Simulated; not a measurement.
## Rh: alloy series

Base system: Rh in the fcc (Cu type) structure (space group Fm-3m, No. 225; a = 3.8301 Å).

The other end (x = 1) is Bi in the fcc (Cu type) structure (space group Fm-3m, No. 225; a hypothetical phase, not in the database extracts checked): 31.80 Å³/atom, gap zero; this is not the ambient phase of Bi, which is rhombohedral, so a negative mixing energy below doesn't show that an alloy is stable.

Bi replaces a fraction x of Rh; each row is one arrangement (x, atoms in the cell, starting space group or random), fully relaxed.

Method: PBE (plane waves to 420 eV, PAW, no spin-orbit coupling).

Notes on the quantities. mixing energy: to 0.01 eV only: unlike meshes or grids; against Rh and the hypothetical fcc Bi.

| case | mixing energy | density | shortest interatomic distance |
|---|---|---|---|
| base | – | 12.17 g/cm³ | 270.8 pm |
| x(Bi) = 0.25, 4 atoms, I4/mmm | +0.04 eV/atom | 13.09 g/cm³ | 282.5 pm |
| x(Bi) = 0.25, 4 atoms, P4/mmm | +0.14 eV/atom | 12.61 g/cm³ | 258.0 pm |
| x(Bi) = 0.333, 3 atoms, P-3m1 | +0.34 eV/atom | 12.34 g/cm³ | 275.7 pm |
| x(Bi) = 0.333, 3 atoms, I4/mmm | +0.19 eV/atom | 12.87 g/cm³ | 284.3 pm |
| x(Bi) = 0.5, 4 atoms, C2/m | ? | 12.57 g/cm³ | ? |
| x(Bi) = 0.75, 4 atoms, C2/m | -0.13 eV/atom | 11.06 g/cm³ | 284.9 pm |
| x(Bi) = 0.75, 4 atoms, P4/mmm | -0.19 eV/atom | 11.46 g/cm³ | 293.8 pm |

In relaxation the x(Bi) = 0.5 cell went from C2/m to Cmcm, and the x(Bi) = 0.75 cell that started in C2/m went to Immm.

Question: Estimate the withheld entries. The arrangement matters as well as x, so the trend gives only a rough guide.

Answer: 
- x(Bi) = 0.5, 4 atoms, C2/m, mixing energy: -0.16 eV/atom
- x(Bi) = 0.5, 4 atoms, C2/m, shortest interatomic distance: 280.2 pm

Each cell is one ordered arrangement of few atoms, which overstates ordering effects compared with a random alloy. Whether these cells are dynamically stable was not tested. The final runs are not spin-polarised. An odd electron count without spin: BiRh2. BiRh3, BiRh2 and Bi3Rh have a high density of states at the Fermi level and may be magnetic at this level. Under x(Bi) = 0.25, 4 atoms, P4/mmm, x(Bi) = 0.333, 3 atoms, P-3m1 and x(Bi) = 0.333, 3 atoms, I4/mmm and more the cell changed shape so far that it is another structure.

The program is a code for electronic structure.
